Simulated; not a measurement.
A computed series for Os: response to strain

Base system: Os in the hcp (Mg type) structure (space group P6_3/mmc, No. 194; a = 2.738 Å, c = 4.319 Å; relaxed with 0.1 eV smearing). Axes: x lies along a and z along c of the hexagonal cell.

Strains are applied to the cell and any free atomic positions relax; under biaxial strain the out-of-plane vector relaxes too; under stress the whole cell relaxes.

Calculations: r2SCAN (PAW; 500 eV plane waves; no spin-orbit coupling), earlier PAW set.

Notes on the quantities. energy relative to the base: free energy F.

| case | energy relative to the base | space group | shortest interatomic distance |
|---|---|---|---|
| base | 0 meV/atom | P6_3/mmc (No. 194) | 5.058 bohr |
| biaxial strain +0.43 %, plane normal [001], relaxed out of plane | – | P6_3/mmc (No. 194) | 5.058 bohr |
| biaxial strain +2.97 %, plane normal [001], relaxed out of plane | – | P6_3/mmc (No. 194) | 5.059 bohr |
| isotropic strain −1.52 % | +41 meV/atom | P6_3/mmc (No. 194) | 4.981 bohr |
| uniaxial strain ε_yy = −1.02 % | … | Cmcm (No. 63) | … |
| uniaxial strain ε_yy = +0.66 % | +1.5 meV/atom | Cmcm (No. 63) | 5.062 bohr |
| uniaxial stress, 2 GPa compression along z | +0.2 meV/atom | P6_3/mmc (No. 194) | 5.050 bohr |
| tensor shear ε_xy = −3.33 % | +53 meV/atom | P2_1/m (No. 11) | 5.025 bohr |
| uniaxial stress, 1 GPa compression along x | +0.1 meV/atom | Cmcm (No. 63) | 5.057 bohr |
| uniaxial stress, 3 GPa compression along x | +0.6 meV/atom | Cmcm (No. 63) | 5.056 bohr |

Task: What belongs in the blanks?

Result: 
- uniaxial strain ε_yy = −1.02 %, energy relative to the base: +3.7 meV/atom
- uniaxial strain ε_yy = −1.02 %, shortest interatomic distance: 5.043 bohr

Stability under load was not tested beyond the relaxation. The final runs are not spin-polarised.
